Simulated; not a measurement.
**ZrS2: response to strain**

Base system: ZrS2 in the CdI2 type structure (space group P-3m1, No. 164; layered, stacked along the Cartesian z axis).

```
ZrS2
1.0
    3.57807     0.00000     0.00000
   -1.78903     3.09870     0.00000
    0.00000     0.00000     5.53982
Zr S
1 2
Cartesian
  0.00000   0.00000   0.00000
  0.00000   2.06580   1.46669
  1.78903   1.03290   4.07314
```

Cartesian axes are those of the cell as printed.

Strains are applied to the cell and any free atomic positions relax; under biaxial strain the out-of-plane vector relaxes too.

Calculations: PBEsol-D3(BJ) (plane waves to 420 eV, PAW, no spin-orbit coupling).

Notes on the quantities. pressure: mean of the normal stresses, compression positive.

```json
[
 {"case": "base", "pressure": "0.00 GPa", "space group": "P-3m1 (No. 164)", "shortest interatomic distance": "4.788 bohr", "band gap": "0.29 eV", "smallest direct gap": "1.22 eV"},
 {"case": "biaxial strain −0.84 %, plane normal [001], relaxed out of plane", "pressure": "0.97 GPa", "space group": "P-3m1 (No. 164)", "shortest interatomic distance": "4.777 bohr", "band gap": "0.22 eV", "smallest direct gap": "1.15 eV"},
 {"case": "biaxial strain +2.31 %, plane normal [001], relaxed out of plane", "pressure": "-2.39 GPa", "space group": "P-3m1 (No. 164)", "shortest interatomic distance": "4.818 bohr", "band gap": "0.47 eV", "smallest direct gap": "1.09 eV"},
 {"case": "uniaxial strain ε_xx = −0.33 %", "pressure": "0.21 GPa", "space group": "C2/m (No. 12)", "shortest interatomic distance": "4.784 bohr", "band gap": "0.27 eV", "smallest direct gap": "1.21 eV"},
 {"case": "uniaxial strain ε_yy = −2.11 %", "pressure": "1.37 GPa", "space group": "C2/m (No. 12)", "shortest interatomic distance": "4.758 bohr", "band gap": "0.15 eV", "smallest direct gap": "1.10 eV"}
]
```

No phonon test of stability was made. A zero or small gap of ZrS2 can be the functional's error rather than a property of the material.

The program is a code for electronic structure.
